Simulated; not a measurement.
Start of a relaxation of tetragonal indium (1 0 1) on wurtzite ZnO (0 0 1) (film strained to the substrate, started from cuts of the bulks and a machine-learned relaxation; slabs Zn6O6 and In4, which can lie off the formulas), prepared with a machine-learned potential:

```xyz
16
Lattice="3.2795 0.0000 0.0090 1.6397 2.8401 0.0170 -0.1952 -0.8212 27.8711" Properties=species:S:1:pos:R:3 pbc="T T T"
Zn     1.6587     0.9318     1.1879
Zn     3.2957     1.8922     3.8681
O      1.6576     0.9461     3.2262
O      3.2953     1.9161     5.8742
Zn     1.6539     0.9682     6.5326
Zn     3.2896     1.9247     9.2059
O      1.6515     0.9800     8.5259
O      3.2832     1.9031    11.1965
Zn     1.6418     0.9532    11.8428
Zn     3.2715     1.8099    14.4826
O      1.6333     0.8716    13.8478
O      3.2582     1.7016    16.4989
In     1.6077     2.6306    17.6922
In     3.0932     0.9125    20.8427
In     1.4349    -0.1268    23.8088
In     1.4426     1.7832    26.9745
```

All values below come from PBE (plane waves to 420 eV, PAW). Spin–orbit coupling is left out; the runs are not spin-polarised. Its k-point mesh 11×11×1, Fermi–Dirac width 0.05 eV.

Held fixed: cell quantities a, b, gamma; free forces relaxed under 0.04 eV/Å.

Task: What does it relax into, and how much energy is released?

Result: The energy falls by 0.225 eV, and the end has space group P1.

```xyz
16
Lattice="3.2795 0.0001 0.0034 1.6397 2.8398 0.0459 -0.2419 -0.5085 27.5293" Properties=species:S:1:pos:R:3 pbc="T T T"
Zn     1.6578     1.1916     1.1478
Zn     3.2941     2.1010     3.8098
O      1.6552     1.1657     3.1304
O      3.2887     2.0679     5.7985
Zn     1.6483     1.1103     6.4444
Zn     3.2826     2.0167     9.1110
O      1.6435     1.0811     8.4404
O      3.2793     1.9902    11.1115
Zn     1.6389     1.0321    11.7439
Zn     3.2768     1.9416    14.4064
O      1.6378     1.0062    13.7485
O      3.2796     1.9139    16.4113
In     1.6396     2.8443    17.5782
In     3.2401    -0.1416    20.5304
In     0.9834     0.2149    23.5587
In     1.3946     2.6519    26.4847
```
